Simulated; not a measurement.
A self-consistent single point of LuCl3 (P6_3/mmc, 8 atoms in the cell) with the unnamed code. This is a hexagonal chain structure, not the layered monoclinic phase in which LuCl3 is known.

Computed with LDA (PW92), default PAW files made with PBE (plane waves; the unnamed code).

The change in words: from a (100) slab with vacuum along the third axis (the reference) to the bulk crystal; kpoints.mp_grid.grid: 3 7 1 → 6 6 13. Reference geometry:
```
LuCl3
1.0
    9.41660     0.00000     0.00000
    0.00000     3.45521     0.00000
    0.00000     0.00000    18.63372
Lu Cl
2 6
Direct
  0.50000   0.25000   0.57294
  0.00000   0.75000   0.42706
  0.32385   0.75000   0.62434
  0.17615   0.25000   0.37566
  0.00000   0.25000   0.52985
  0.50000   0.75000   0.47015
  0.67615   0.75000   0.62434
  0.82385   0.25000   0.37566
```

Reference input (self-consistent single point, DFT, LDA (PW92), plane waves, default PAW files made with PBE): basis.ecutwfc = 420 eV; kpoints.mp_grid.grid = 3 7 1; hamiltonian.xc = lda; hamiltonian.pseudopotentials = {kind: paw} (the program's default PAW files); scf.occupations.method = fermi_dirac; scf.occupations.width = 0.05 eV. This run's input differs from it in these lines:

Unnamed-code input:
```diff
@@ -4,13 +4,13 @@
     - [9.41660000, 0.00000000, 0.00000000]
-    - [0.00000000, 3.45520700, 0.00000000]
-    - [0.00000000, 0.00000000, 18.63371600]
+    - [-4.70830000, 8.15501500, 0.00000000]
+    - [0.00000000, 0.00000000, 3.45520700]
   atoms:
-    - { symbol: Lu, position: [0.50000000, 0.25000000, 0.57294100] }
-    - { symbol: Lu, position: [0.00000000, 0.75000000, 0.42705900] }
-    - { symbol: Cl, position: [0.32385000, 0.75000000, 0.62433700] }
-    - { symbol: Cl, position: [0.17615000, 0.25000000, 0.37566300] }
-    - { symbol: Cl, position: [0.00000000, 0.25000000, 0.52984600] }
-    - { symbol: Cl, position: [0.50000000, 0.75000000, 0.47015400] }
-    - { symbol: Cl, position: [0.67615000, 0.75000000, 0.62433700] }
-    - { symbol: Cl, position: [0.82385000, 0.25000000, 0.37566300] }
+    - { symbol: Lu, position: [0.66666700, 0.33333300, 0.25000000] }
+    - { symbol: Lu, position: [0.33333300, 0.66666700, 0.75000000] }
+    - { symbol: Cl, position: [0.78410000, 0.21590000, 0.75000000] }
+    - { symbol: Cl, position: [0.21590000, 0.78410000, 0.25000000] }
+    - { symbol: Cl, position: [0.56820000, 0.78410000, 0.25000000] }
+    - { symbol: Cl, position: [0.43180000, 0.21590000, 0.75000000] }
+    - { symbol: Cl, position: [0.78410000, 0.56820000, 0.75000000] }
+    - { symbol: Cl, position: [0.21590000, 0.43180000, 0.25000000] }
 basis:
@@ -18,3 +18,3 @@
 kpoints:
-  mp_grid: { grid: [3, 7, 1] }
+  mp_grid: { grid: [6, 6, 13] }
 hamiltonian:
```

Log, with long lists cut:

```
SCF iter   1: F=—  HF=-35267.243558 eV  |F-HF|=—  |Δ(HF+E_count)|=         —  Δρ=6.03e-3  dr2=1.22e-1  ethr=1.77e-3  ⟨swp⟩=7.0  Hψ=11040  notcnv=0  defer=3
all-band conjugate gradients solve this SCF's bands
preconditioner: auto → Resta (q_TF=auto, 2.287 Å⁻¹)
SCF iter   2: F=—  HF=-35267.214915 eV  |F-HF|=—  |Δ(HF+E_count)|=   2.86e-2  Δρ=2.99e-3  dr2=2.00e-2  ethr=1.32e-4  ⟨swp⟩=2.7  Hψ=5109  notcnv=0  defer=213
   [... lines left out ...]
SCF iter   5: F=—  HF=-35267.209074 eV  |F-HF|=—  |Δ(HF+E_count)|=   1.39e-4  Δρ=1.24e-4  dr2=4.99e-5  ethr=1.19e-6  ⟨swp⟩=2.2  Hψ=5199  notcnv=0  defer=213
SCF iter   6: F=—  HF=-35267.209378 eV  |F-HF|=—  |Δ(HF+E_count)|=   3.04e-4  Δρ=2.75e-5  dr2=3.20e-6  ethr=5.42e-8  ⟨swp⟩=2.0  Hψ=4785  notcnv=0  defer=213
SCF iter   7: F=—  HF=-35267.209378 eV  |F-HF|=—  |Δ(HF+E_count)|=   6.51e-7  Δρ=5.65e-6  dr2=1.09e-7  ethr=3.48e-9  ⟨swp⟩=2.4  Hψ=4528  notcnv=0  defer=213
SCF iter   8: F=-35267.209378 eV  HF=-35267.209378 eV  |F-HF|=2.12e-8  |Δ(HF+E_count)|=   4.24e-8  Δρ=1.33e-6  dr2=1.20e-8  ethr=1.09e-10  ⟨swp⟩=11.8  Hψ=15298  notcnv=0
SCF 1 converged in 8 iterations: F = -35267.209378 eV  dr2 = 1.20e-8
Free energy (F): -35267.209378 eV
Internal energy: -35267.209378 eV  (E = F + TS)
E sigma→0 (E₀):  -35267.209378 eV
Fermi energy:    2.854606 eV
--- Forces (eV/Å), atoms counted from 1 ---
  atom   1  Lu     0.00000000     0.00000000    -0.00000000
  atom   2  Lu     0.00000000    -0.00000000     0.00000000
  atom   3  Cl    -0.10082305     0.05821022     0.00000000
  atom   4  Cl     0.10082305    -0.05821022    -0.00000000
  atom   5  Cl    -0.10082305    -0.05821022    -0.00000000
  atom   6  Cl     0.10082305     0.05821022     0.00000000
  atom   7  Cl    -0.00000000    -0.11642043    -0.00000000
  atom   8  Cl     0.00000000     0.11642043     0.00000000
--- Stress (GPa, compression-positive) ---
       -0.916799       0.000000       0.000000
       -0.000000      -0.916799      -0.000000
        0.000000      -0.000000      -1.760399
  P = ⅓ Tr σ = -1.1980 GPa (-11.980 kbar)
  The stress holds the Pulay correction. Without it, at fixed plane waves, as pw.x and ABINIT print it: P = -1.2121 GPa
```

The run converged in 8 iterations. Against the reference run, the unrelaxed slab, the free energy goes down by 12.5 meV/atom, the largest force goes from 0.149 to 0.116 eV/Å and the gap on the mesh goes from 3.581 to 3.367 eV.

The starting cell comes from a database of computed structures (which also holds hypothetical and non-ambient phases and stackings), without a prior relaxation at this level. Its lattice was rescaled by up to half a per cent. Spin-orbit coupling is off. The unnamed code's pressure includes its estimate of the finite-basis (Pulay) stress.

Cost on one core of a shared machine: roughly 40 s.
